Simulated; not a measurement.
## TiO2 in the rutile structure (space group P4_2/mnm, No. 136)

```cif
data_O4Ti2
_chemical_formula_sum 'Ti2 O4'
_space_group_name_H-M_alt 'P 1'
_space_group_IT_number 1
_cell_length_a 4.64353
_cell_length_b 4.64353
_cell_length_c 2.96370
_cell_angle_alpha 90.000
_cell_angle_beta 90.000
_cell_angle_gamma 90.000
loop_
_space_group_symop_operation_xyz
  'x, y, z'
loop_
_atom_site_label
_atom_site_type_symbol
_atom_site_fract_x
_atom_site_fract_y
_atom_site_fract_z
_atom_site_occupancy
Ti1 Ti 0.00000 0.00000 0.00000 1
Ti2 Ti 0.50000 0.50000 0.50000 1
O1 O 0.30512 0.30512 0.00000 1
O2 O 0.80512 0.19488 0.50000 1
O3 O 0.19488 0.80512 0.50000 1
O4 O 0.69488 0.69488 0.00000 1
```

Calculations: Kohn–Sham DFT with the PBE functional, run with PAW and 420 eV plane waves, scalar-relativistic without spin-orbit coupling, earlier PAW set. k-mesh 7×7×11 (Γ-centred); smearing 0.05 eV (Fermi–Dirac).

The volume per atom is 10.65 Å³. The density is 4.15 g/cm³, the band gap is 1.86 eV, direct at Γ and the electron mass (principal values) is 0.58, 1.2, 1.2 mₑ. The total energy is -1212.887 eV/atom (σ→0; compares only within this code and set-up).

Masses are band curvatures over ±0.01 Å⁻¹ around the edge. No phonon test of stability was made. The final runs are not spin-polarised.
